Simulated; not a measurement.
The parent structure is HgS in the zinc blende structure (space group F-43m, No. 216; a = 5.876 Å). Axes: x, y, z lie along the cube axes.

Structures relaxed with PBEsol, PAW, 420 eV (spin-orbit coupling left out).

Base:

Simulated powder pattern, Cu Kα, λ = 1.54184 Å (kinematic, ideal powder, no thermal factors, no anomalous dispersion; the 14 strongest lines at most, above 2 %, up to 2θ = 90°):

```json
[
 {"2θ (°)": "26.27", "I/Imax (%)": "100", "hkl": "(111)"},
 {"2θ (°)": "30.43", "I/Imax (%)": "35", "hkl": "(200)"},
 {"2θ (°)": "43.57", "I/Imax (%)": "52", "hkl": "(220)"},
 {"2θ (°)": "51.59", "I/Imax (%)": "49", "hkl": "(311)"},
 {"2θ (°)": "54.06", "I/Imax (%)": "10.0", "hkl": "(222)"},
 {"2θ (°)": "63.31", "I/Imax (%)": "8.6", "hkl": "(400)"},
 {"2θ (°)": "69.76", "I/Imax (%)": "20", "hkl": "(331)"},
 {"2θ (°)": "71.85", "I/Imax (%)": "13", "hkl": "(420)"},
 {"2θ (°)": "79.99", "I/Imax (%)": "18", "hkl": "(422)"},
 {"2θ (°)": "85.96", "I/Imax (%)": "16", "hkl": "(333)"}
]
```

Modification: uniaxial strain ε_xx = +4.04 %, all other strain components held at zero, atoms relaxed at fixed cell.

How do the reflections move or split?


Simulated powder pattern, Cu Kα, λ = 1.54184 Å (kinematic, ideal powder, no thermal factors, no anomalous dispersion; the 14 strongest lines at most, above 2 %, up to 2θ = 90°):

| 2θ (°) | I/Imax (%) | hkl |
|---|---|---|
| 25.93 | 100 | (111) |
| 29.22 | 12 | (200) |
| 30.43 | 22 | (020) |
| 42.69 | 35 | (220) |
| 43.57 | 17 | (022) |
| 49.84 | 17 | (311) |
| 51.40 | 32 | (131) |
| 53.32 | 10 | (222) |
| 63.31 | 5.5 | (040) |
| 68.32 | 14 | (331) |
| 69.60 | 6.5 | (133) |
| 77.54 | 6.3 | (422) |
| 79.38 | 12 | (242) |
| 85.81 | 7.8 | (151) |

The indices refer to the base's conventional cell; one index is shown for lines that coincide. The space group is now I-4m2 (No. 119).

The mesh was chosen for an insulator and is coarse for the gapless case. Stability against distortions was not tested. The final runs are not spin-polarised.
